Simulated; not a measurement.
Y on the 1x1 (100) surface of rock-salt TiC (cut with top plane C + Ti), one in a 2x2 cell, started at the site 'hollow C-C-Ti-Ti'

Level of theory: PBE (plane waves to 420 eV, PAW).

Set-up: 33 atoms, 6.6 Å thick at the start under the adsorbate (thin: gaps and levels are the slab's own); mesh 5x5x1; 0.1 eV smearing; dipole correction on; 16 atoms held, the rest relaxed; symmetry of the start imposed; no spin, no spin-orbit, no U, no dispersion correction. At the end it is bonded to 2 C + 2 Ti. In PBE it is, or lies within 0.03 eV of, the lowest of the starts that converged.

The adsorption energy against an atom of hcp Y is 0.92 eV. The work function of the top face is 2.54 eV. The change of the work function is -1.91 eV. The change of the step from the bottom to the top vacuum level, against the clean slab comes out as -1.89 eV and the energy released by relaxation is 2.01 eV. The height of the binding atom over the mean of the host atoms within 0.3 Å of the top one is 1.974 Å. The nearest host atoms of the binding atom comes out as C at 2.37 Å, C at 2.37 Å, Ti at 2.80 Å and the largest move of a host atom is 0.24 Å. The cost is very roughly 14 core-minutes.

A negative adsorption energy means that the adsorbate is more stable on the surface than in its reference.
